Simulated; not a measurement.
Start of a relaxation of tetragonal HfO2 (0 0 1) on diamond (0 0 1) (film strained to the substrate, faces as cut), prepared with a machine-learned potential:

```xyz
50
Lattice="3.5715 0.0000 -0.0161 0.0000 3.5715 0.0634 -0.2903 1.3055 30.8034" Properties=species:S:1:pos:R:3 pbc="T T T"
C     -0.0696     3.8347     1.4711
C      1.6959     2.0201     1.4537
C      0.4961     1.4837     0.6161
C      2.9003     2.6129     0.6617
C      1.7209     3.7797     3.2966
C     -0.0683     1.9993     3.2276
C      2.5680     1.0858     2.3327
C      0.8530     2.9499     2.3715
C     -0.0569     3.7468     5.0725
C      1.7284     1.9603     5.0335
C      0.8261     1.0905     4.1253
C      2.6211     2.8655     4.1509
C      1.7375     3.7134     6.8510
C     -0.0487     1.9282     6.8256
C      2.6254     1.0499     5.9058
C      0.8413     2.8378     5.9455
C     -0.0392     3.6826     8.6421
C      1.7449     1.8946     8.6024
C      0.8488     1.0188     7.6971
C      2.6350     2.8040     7.7224
C      1.7586     3.6437    10.4221
C     -0.0361     1.8686    10.3967
C      2.6429     0.9861     9.4751
C      0.8575     2.7725     9.5141
C      0.0142     3.6517    12.2148
C      1.7301     1.7879    12.1761
C      0.8637     0.9555    11.2508
C      2.6521     2.7366    11.3199
C      2.0816     3.2577    13.9294
C     -0.3218     2.1291    13.8895
C      2.6525     0.9060    13.0777
C      0.8844     2.7179    13.0935
Hf     1.8708     2.6659    16.0787
Hf     0.1695     4.4111    18.7265
O      0.0829     1.8443    15.2657
O      0.0824     2.6298    17.6504
O      1.9537     4.2472    19.7122
O      1.8497     4.4105    17.0959
Hf     1.9654     2.2716    21.3372
Hf     0.2390     4.0157    23.9897
O      0.1746     2.3923    20.3166
O      0.1909     2.2334    22.9542
O      2.0258     3.8192    24.9984
O      1.9665     4.0491    22.3740
Hf     2.0323     1.7192    26.6209
Hf     0.4064     3.4443    29.2775
O      0.2513     1.9299    25.6486
O      0.4011     1.7081    28.2712
O      2.1942     4.2338    30.0971
O      2.1552     3.5025    27.6867
```

These are PBE (plane waves to 420 eV, PAW) values and carry that method's errors. Scalar-relativistic, without spin–orbit coupling; the runs are not spin-polarised. Its k-point mesh 7×7×1, Fermi–Dirac width 0.05 eV.

Held fixed: cell quantities a, b, gamma; free forces relaxed under 0.04 eV/Å.

Problem. What does it relax into, and how much energy is released?

Solution. The energy falls by 0.354 eV, and the end has space group P1.

```xyz
50
Lattice="3.5714 0.0004 -0.0338 0.0003 3.5707 0.1019 -0.4422 1.6352 30.9138" Properties=species:S:1:pos:R:3 pbc="T T T"
C     -0.1458     3.9811     1.5244
C      1.6304     2.1754     1.4904
C      0.4547     1.6250     0.6209
C      2.8212     2.7790     0.7004
C      1.6519     3.9194     3.3537
C     -0.1347     2.1356     3.2782
C      2.4962     1.2218     2.3533
C      0.7939     3.0966     2.4205
C     -0.1171     3.8692     5.1338
C      1.6684     2.0837     5.0670
C      0.7640     1.2216     4.1569
C      2.5560     2.9975     4.1907
C      1.6858     3.8178     6.9032
C     -0.1002     2.0327     6.8674
C      2.5684     1.1640     5.9250
C      0.7858     2.9525     5.9927
C     -0.0814     3.7682     8.7041
C      1.7012     1.9797     8.6363
C      0.8011     1.1145     7.7259
C      2.5872     2.8996     7.7617
C      1.7230     3.7107    10.4721
C     -0.0690     1.9347    10.4384
C      2.6041     1.0631     9.4953
C      0.8185     2.8485     9.5621
C     -0.0092     3.7106    12.2757
C      1.6931     1.8358    12.2086
C      0.8351     1.0129    11.2753
C      2.6217     2.7968    11.3509
C      2.0322     3.3076    14.0080
C     -0.3342     2.1535    13.9289
C      2.6329     0.9514    13.1047
C      0.8566     2.7570    13.1386
Hf     1.8356     2.6154    16.2131
Hf     0.0819     4.3135    18.8516
O      0.0394     1.8973    15.2996
O      0.0567     2.5608    17.7605
O      1.8756     4.3186    19.8728
O      1.8339     4.3278    17.2621
Hf     1.8913     2.4358    21.4192
Hf     0.1551     4.1475    24.1232
O      0.0969     2.5129    20.4021
O      0.1350     2.3881    23.0388
O      1.9494     4.0813    25.1408
O      1.9115     4.1961    22.5035
Hf     1.9644     2.2573    26.6904
Hf     0.2093     3.9552    29.3297
O      0.1706     2.2738    25.6695
O      0.2114     2.2431    28.2808
O      2.0054     4.6709    30.2436
O      1.9888     4.0120    27.7814
```
